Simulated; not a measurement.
# A series of runs on a (111) slab of Na (cut from a parent of space group no. 229; 10 atoms in the cell)

```
Na
1.0
    5.95108     0.00000     0.00000
    2.97554     5.15379     0.00000
    0.00000     0.00000    22.93280
Na
10
Direct
  0.75559   0.74201   0.31534
  0.41319   0.41139   0.26088
  0.41751   0.41015   0.41963
  0.09972   0.09058   0.36556
  0.08663   0.08206   0.52857
  0.75137   0.75529   0.47223
  0.75687   0.74400   0.63239
  0.40504   0.43389   0.58332
  0.40256   0.42255   0.73710
  0.07819   0.07475   0.68500
```

Base run A: the program with PBE, PAW files, self-consistent single point.

Its settings: kpoints.mp_grid.grid = 3 3 1; hamiltonian.xc = pbe; hamiltonian.pseudopotentials = {kind: paw} (the program's default PAW files); scf.occupations.method = fermi_dirac; scf.occupations.width = 0.01 Ry.

The starting cell comes from a database of computed structures (which also holds hypothetical and non-ambient phases and stackings), without a prior relaxation at this level. The slab is cut from that crystal, and its faces are unrelaxed. Its atoms were displaced at random. Without a gap this mesh is coarse (it stands for a supercell whose shortest in-plane vector is 18 Å).

ΔF is the free energy per atom less that of run A. 

```tsv
run	change	ΔF (meV/atom)	largest force (eV/Å)	iterations
A	base	0.00	0.110	9
B	scf.mixing.preconditioner: default (the program chose LDOS) → none	0.00	0.109	15
C	scf.mixing.preconditioner: default (the program chose LDOS) → kerker	0.00	0.109	17
D	scf.mixing.preconditioner: default (the program chose LDOS) → kerker_dos	0.00	0.109	13
E	scf.mixing.preconditioner: default (the program chose LDOS) → resta; scf.mixing.eps_inf: default → 5	0.00	0.110	10
F	scf.mixing.preconditioner: default (the program chose LDOS) → ldos	0.00	0.110	9
G	scf.mixing.preconditioner: default (the program chose LDOS) → local_kerker	0.00	0.109	13
H	scf.mixing.preconditioner: default (the program chose LDOS) → kerker; scf.mixing.q_tf: default → 0.2	0.00	0.109	12
I	scf.mixing.preconditioner: default (the program chose LDOS) → kerker; scf.mixing.q_tf: default → 0.5	0.00	0.109	12
J	scf.mixing.preconditioner: default (the program chose LDOS) → kerker; scf.mixing.q_tf: default → 1.5	0.00	0.109	14
```

Runs B, C, D, E, F, G, H, I, J ended on the same solution as A (within 1 meV/atom). The fewest iterations to that state were 9 (A, F); the most were 17.

Keys are those of the program.
